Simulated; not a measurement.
We look at the strain energy of TiC, cell A over cell B. The value is E(A) − E(B), in meV per atom.

A: TiC (rock salt, Fm-3m), 2 atoms in the cell, strained: lattice held at the given values; spin state with PBE: run without spin, k-point mesh 11×11×11 on the run's own vectors.
```xyz
2
Lattice="3.3325 0.0000 0.0000 1.6663 2.8860 0.0000 1.6663 0.9620 2.7210" Properties=species:S:1:pos:R:3 pbc="T T T"
Ti     0.0000     0.0000     0.0000
C      3.3325     1.9240     1.3605
```

B: TiC (rock salt, Fm-3m), 2 atoms in the cell; spin state with PBE: run without spin, k-point mesh 14×14×14 on the run's own vectors.
```xyz
2
Lattice="0.0000 2.1662 2.1662 2.1662 0.0000 2.1662 2.1662 2.1662 0.0000" Properties=species:S:1:pos:R:3 pbc="T T T"
Ti     0.0000     0.0000     0.0000
C      2.1662     2.1662     2.1662
```

All numbers come from an electronic-structure code, plane waves with PAW, its PAW set soft_1, cutoff 420 eV, 500 eV for r2SCAN. The structures are at rest with PBE, within the held lattices; other levels are single points on them. Neutral cells; Fermi-Dirac smearing of at most 0.05 eV in the solids, energies taken to zero width. The lattices are those relaxed with PBE or held as stated, so at other levels the solids can be strained, which adds to the spread. A dispersion term (D3(BJ), or D4 for r2SCAN) was computed beside these levels and is taken off wherever the name lacks it. Static lattices, no vibrational contributions. No phonons were computed, so the higher form may be unstable once its symmetry is let go.

Question: What is the computed value (r2SCAN)?

Answer: 456 meV/atom for A less B, so TiC (rock salt, Fm-3m) (B) lies lower.

Question: List the value at the remaining levels and say how far they part.

Answer: 
```csv
Functional,value (meV/atom),less r2SCAN
PBE,425,-31
```

The levels span 31 meV/atom, from PBE (425) to r2SCAN (456).
